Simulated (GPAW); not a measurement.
## A short convergence ladder for NbH (I4mm, 2 atoms in the cell)

```
NbH
1.0
   -1.59893     1.59893     1.97438
    1.59893    -1.59893     1.97438
    1.59893     1.59893    -1.97438
Nb H
1 1
Direct
  0.01266   0.01266   0.00000
  0.50000   0.50000   0.00000
```

Base method: PBEsol, GPAW PAW datasets PBEsol (made by gpaw-setup) (plane waves; GPAW).

Base settings: mode = pw; ecut = 850 eV; xc = PBEsol; kpts = 5 5 5; mesh shift (steps) = 0 0 0; occupations.name = fermi-dirac; occupations.width = 0.1 eV; nbands = -10; convergence.density = 1e-05 e/electron; symmetry.symmorphic = false.

**The relaxed cell against the cutoff**

On NbH (I4/mmm, 2 atoms in the cell): atoms on their sites.

In this ladder: optimizer = LBFGS; fmax = 0.05 eV/Å.

The mesh stays at the base's, so the ladder's end is converged at best in this setting alone.

Only quantities that move along the ladder and can be compared are tabulated.

```tsv
ecut	relaxed volume (Å³/atom)	relaxation steps
425 eV	9.689	8
510 eV	9.708	9
595 eV	9.731	8
720 eV	9.721	7
850 eV	9.721	9
1020 eV	9.744	8
1275 eV	9.723	9
1700 eV	9.723	9
```

The volume doesn't settle smoothly: 720 and 850 eV give 9.721 Å³/atom, close to the 9.723 of the last step, yet 1020 eV is off by 0.021 Å³/atom. Such a jump at a high cutoff most likely comes from the loose force threshold (0.05 eV/Å), which lets each relaxation stop at a slightly different cell. So this ladder can't tell which cutoff the volume needs; that takes a tighter fmax.

At the lowest cutoff the cell relaxes to a volume 0.4 % smaller than at the highest; part of this may be the same scatter.

On the base run: the starting cell comes from a database of computed structures (which also holds hypothetical and non-ambient phases and stackings), without a prior relaxation at this level. Its lattice was rescaled by up to half a per cent. One atom was moved a little off its site on purpose. Spin polarisation is off. Without a gap this mesh is coarse (it stands for a supercell whose shortest vector is 15 Å).
